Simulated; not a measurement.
Consider CsPbCl$_{3}$ in the cubic perovskite structure (space group Pm-3m, No. 221; a = 5.619 Å). Axes: x, y, z lie along the cube axes.

Level of theory: PBEsol, spin-orbit coupling left out, earlier PAW set.

Before the change:

```
Property                                Value
-----------------------------  --------------
Band gap                              1.84 eV
Hole mass                      0.18 mₑ (at R)
Shortest interatomic distance         2.809 Å
```

Modification: compressive biaxial strain of 0.35 % in the plane normal to [001], as in epitaxy on a mismatched substrate; the out-of-plane cell vector and the atoms relax.

**Question.** Predict the new out-of-plane strain, band gap and hole mass.

**Answer.** The out-of-plane strain comes out as +0.10 %; the band gap falls by 0.05 eV to 1.79 eV; the hole mass (principal values) changes from 0.18 mₑ (at R) to 0.17 mₑ (at A, the tetragonal cell's name for the cubic R point).

Spin-orbit coupling, missing from the scalar runs, would split the Pb 6p conduction edge and lower both gaps strongly, and can change their response to strain. Masses are band curvatures over ±0.01 Å⁻¹ around the edge. One number stands for values within 4 % of each other. No phonon test of stability was made. Many cubic perovskites are stable only at high temperature; tilts and polar distortions were not tested. This is not the structure that CsPbCl3 has at room temperature and ambient pressure.
